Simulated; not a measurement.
CsSnI3 under load (space group Cmmm): band-edge transport data

Given:

```
CsSnI3
1.0
    6.08437    -0.30767     0.00000
   -0.30767     6.08437     0.00000
    0.00000     0.00000     6.14652
Cs Sn I
1 1 3
Direct
  0.50000   0.50000   0.50000
  0.00000   0.00000   0.00000
  0.50000   0.00000   0.00000
  0.00000   0.50000   0.00000
  0.00000   0.00000   0.50000
```

Computed with PBEsol with spin-orbit coupling, rigid bands (plane waves, PAW). Condition of this run: uniaxial stress along [110] of 1 GPa (compression positive) (the target of the relaxation). How the cell was made: the cubic perovskite (the high-temperature phase; the five-atom cell allows none of the octahedral tilts present at 300 K), cell and atoms relaxed with PBEsol, then loaded as said.

| Property | Value |
|---|---|
| band gap | 0.23 eV |
| electron conductivity mass (300 K, dilute) | 0.23 (x), 0.23 (y), 0.185 (z) mₑ |
| effective density of states N_c (300 K) | 9.9e18 cm⁻³ |
| density-of-states mass, electrons | 0.54 mₑ |
| Seebeck coefficient, n-type 1e19 cm⁻³, 300 K | -201 μV/K |

Rigid bands; masses and Seebeck coefficients take one relaxation time τ for all states and one kind of carrier; polarons and phonon drag are left out. PBEsol with spin-orbit coupling closes the normal gap of this cell: the gap listed lies between inverted bands, and the masses, N_c and Seebeck coefficient describe those bands, not the band edges of real CsSnI3.
